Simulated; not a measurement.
BP under load (space group I-4m2), HSE06, rigid bands. Condition of this run: biaxial stress in (001) of -4 GPa (compression positive) (the target of the relaxation). Band gap 1.72 eV, N_c = 1.23e19 cm⁻³ and N_v = 5.38e18 cm⁻³ at 300 K, conductivity masses along x (a = (0.00, 2.28, 2.25) Å; b = (2.28, 0.00, 2.25) Å; c = (2.28, 2.28, 0.00) Å) of 0.227 mₑ (electrons) and 0.333 mₑ (holes). Take k_BT = 0.02585 eV.

### Question
A film of it is 5 nm thick, with its normal along the direction named. Estimate the confinement energies in an infinite well.

### Answer
ħ²π²/(2m t²) = 0.376 eV·nm²/(m/mₑ × t²) gives 66.3 meV for electrons and 45.2 meV for holes, so the gap would widen to about 1.83 eV. Finite barriers and nonparabolic bands lower this, and with several valleys or bands the heaviest mass along the normal sets the lowest level, not this average.

### Question
What built-in voltage has an abrupt junction with N_A = 1e16 and N_D = 1e18 cm⁻³, all dopants ionised?

### Answer
V_bi = E_g/e − (k_BT/e) ln(N_c N_v/(N_A N_D)) = 1.72 − 0.02585 × 8.80 = 1.49 V, for the computed gap.

### Question
What thermal injection velocity √(2k_BT/πm) limits a ballistic channel along the direction named?

### Answer
1.13e7 cm/s for electrons and 9.32e6 cm/s for holes, a ratio of √(m_h/m_e) = 1.21, for dilute carriers.

Rigid bands with the computed gap; masses take one relaxation time for all states. Spin-orbit coupling is left out; where it splits the top of the valence band, N_v and the p-type Seebeck coefficient come out somewhat high without it. Geometry: cell and atoms relaxed with PBEsol.
